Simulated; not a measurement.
Li2S: pressure series

Take Li2S in the anti-fluorite structure (space group Fm-3m, No. 225; a = 5.655 Å) as the base.

Cell and atoms are relaxed at each pressure.

Computed with DFT with PBEsol, PAW potentials and a 420 eV plane-wave cutoff, without spin-orbit coupling.

Notes on the quantities. hole mass: degenerate bands, along [100].

```tsv
variant	band gap	smallest direct gap	electron mass	hole mass
base	3.20 eV	4.21 eV	0.62 mₑ along k, 0.33 mₑ across (at X)	0.47, 0.91, 0.91 mₑ (at Γ)
pressure −2 GPa	…	…	…	…
pressure −1 GPa	3.22 eV	4.09 eV	0.63 mₑ along k, 0.33 mₑ across (at X)	0.47, 0.94, 0.94 mₑ (at Γ)
pressure 0.3 GPa	3.20 eV	4.25 eV	0.63 mₑ along k, 0.33 mₑ across (at X)	0.47, 0.91, 0.91 mₑ (at Γ)
pressure 0.7 GPa	3.19 eV	4.30 eV	0.62 mₑ along k, 0.33 mₑ across (at X)	0.47, 0.90, 0.90 mₑ (at Γ)
pressure 1.5 GPa	3.18 eV	4.39 eV	0.61 mₑ along k, 0.32 mₑ across (at X)	0.47, 0.88, 0.88 mₑ (at Γ)
pressure 3 GPa	3.15 eV	4.55 eV	0.61 mₑ along k, 0.32 mₑ across (at X)	0.47, 0.85, 0.85 mₑ (at Γ)
pressure 5 GPa	3.11 eV	4.74 eV	0.60 mₑ along k, 0.31 mₑ across (at X)	0.47, 0.82, 0.82 mₑ (at Γ)
pressure 7.5 GPa	3.07 eV	4.87 eV	0.60 mₑ along k, 0.31 mₑ across (at X)	0.47, 0.78, 0.78 mₑ (at Γ)
pressure 10 GPa	3.02 eV	4.91 eV	0.59 mₑ along k, 0.30 mₑ across (at X)	0.47, 0.75, 0.75 mₑ (at Γ)
```

Q: Fill in the withheld entries from the trend.

A: 
- pressure −2 GPa, band gap: 3.24 eV
- pressure −2 GPa, smallest direct gap: 3.95 eV
- pressure −2 GPa, electron mass: 0.64 mₑ along k, 0.34 mₑ across (at X)
- pressure −2 GPa, hole mass: 0.46, 0.97, 0.97 mₑ (at Γ)

Load acts through the strain it causes; cell and atoms are relaxed under it. Effective masses come from finite differences of ±0.01 Å⁻¹. Along k means along the line from Γ to the band edge. Stability against distortions was not tested. No other phases were tried under pressure.
